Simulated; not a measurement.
Consider a (001) superlattice of 6 layers of ZnO and 6 of GaN (both in the rock salt type), in-plane lattice that of MgO; the cell holds Zn6O6Ga6N6 (ZnO and GaN held in this type, which need not be the stable form). Offsets are the edge of GaN less that of ZnO.

Levels used, each named beside its values: PBE (plane waves to 420 eV, PAW); HSE06 (plane waves to 420 eV, PAW). Geometries and values that name no level are of the first. Spin–orbit coupling is left out; PBE gaps are too small against experiment. Its k-point mesh 8×8×1, Fermi–Dirac width 0.01 eV. HSE06 ran on meshes of its own (7×7×5); its edges and gaps are taken over the mesh and over extra points off it, mostly where PBE has its edges.

**Question.** Predict its period, gap and band alignment.

**Answer.** 
- period = 26.14 Å
- in-plane lattice vector = 3.008 Å
- strain of bulk ZnO held on this lattice, in plane and along the normal = -1.76 %, then +2.43 %
- strain of bulk GaN held on this lattice, in plane and along the normal = -0.34 %, then +0.34 %
- PBE gap of the superlattice over the mesh and listed points off it = 0.42 eV
- valence offset, GaN less ZnO (PBE) = +0.87 eV
- valence offset, GaN less ZnO (HSE06 edges on the PBE line-up) = +1.41 eV
